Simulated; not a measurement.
The reference is SiO$_{2}$ (space group P6_222, No. 180; a = 5.105 Å, c = 5.585 Å).

(Cell as relaxed with PBE.)

Levels (PAW): PBE (420 eV, no SOC); r2SCAN (500 eV, no spin-orbit coupling).

Each level relaxes its own structure.

```json
[
 {"base": "volume per atom", "PBE": "14.01 Å³", "r2SCAN": "13.65 Å³"},
 {"base": "lattice parameter a", "PBE": "5.105 Å", "r2SCAN": "5.059 Å"},
 {"base": "band gap", "PBE": "5.55 eV", "r2SCAN": "6.30 eV"}
]
```

One thing is altered: a negative pressure, −1 GPa.

```
quantity                    PBE          r2SCAN
---------------  --------------  --------------
band gap                5.51 eV         6.27 eV
electron mass    0.52 mₑ (at Γ)  0.52 mₑ (at Γ)
volume per atom        14.12 Å³        13.74 Å³
```

PBE's band gap lies 0.76 eV below r2SCAN's; PBE's volume per atom lies 0.372 Å³ above r2SCAN's (2.7 %); the two agree on the electron mass. Neither level is exact; r2SCAN is the comparison here, not a measurement.

Load acts through the strain it causes; cell and atoms are relaxed under it. Masses are band curvatures over ±0.01 Å⁻¹ around the edge. This is β-quartz, the high-temperature form, held in its ideal symmetry in a static calculation; on cooling, real quartz distorts to α-quartz, which is much softer under load.
